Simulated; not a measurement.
Subject: the formation energy of Si(B6C)2 (R-3m) from the elements. Reaction: 2 C (graphite) + Si (diamond) + 12 B (R-3m) → Si(B6C)2 (R-3m). A negative value means that the right-hand side lies lower. The value is per atom of the solid.

Si(B6C)2 (R-3m), 15 atoms in the cell; this is a structure built by hand that this text hasn't matched to a measured one, k-point mesh 8×8×8 on the run's own vectors.
```
CELL_PARAMETERS angstrom
      2.80573     1.61989     4.18752
     -2.80573     1.61989     4.18752
      0.00000    -3.23977     4.18752
ATOMIC_POSITIONS crystal
  B  0.19059 0.68376 0.19059
  B  0.80941 0.31624 0.80941
  B  0.68376 0.19059 0.19059
  B  0.31624 0.80941 0.80941
  B  0.19059 0.19059 0.68376
  B  0.80941 0.80941 0.31624
  B  0.00641 0.32765 0.00641
  B  0.99359 0.67235 0.99359
  B  0.32765 0.00641 0.00641
  B  0.67235 0.99359 0.99359
  B  0.00641 0.00641 0.32765
  B  0.99359 0.99359 0.67235
  C  0.36389 0.36389 0.36389
  C  0.63611 0.63611 0.63611
  Si 0.50000 0.50000 0.50000
```

C (graphite, P6₃/mmc), 4 atoms in the cell, k-point mesh 18×18×6 on the run's own vectors. Conventional cell: a = b = 2.4650 Å, c = 6.7419 Å, α = β = 90.00°, γ = 120.00°.

Si (diamond, Fd-3m), 2 atoms in the cell, k-point mesh 10×10×10 on the run's own vectors. Conventional cell: a = b = c = 5.421 Å, α = β = γ = 90.00°.

B (R-3m), 12 atoms in the cell, k-point mesh 8×8×8 on the run's own vectors. Conventional cell: a = b = 4.861 Å, c = 12.462 Å, α = β = 90.00°, γ = 120.00°.

Plane-wave PAW calculations with the program, its default PAW set, cutoff 500 eV. The structures are at rest with PBE+D3(BJ); other levels are single points on them. Neutral cells; Fermi-Dirac smearing of at most 0.05 eV in the solids, energies taken to zero width. The lattices are those relaxed with PBE+D3(BJ), so at other levels the solids can be strained. Static lattices, no vibrational contributions. The structures are the rest points that the relaxations reached, not proven lowest.

Q: What value does r2SCAN+D4 give?

A: -0.02 eV/atom, for 2 C (graphite) + Si (diamond) + 12 B (R-3m) → Si(B6C)2 (R-3m).
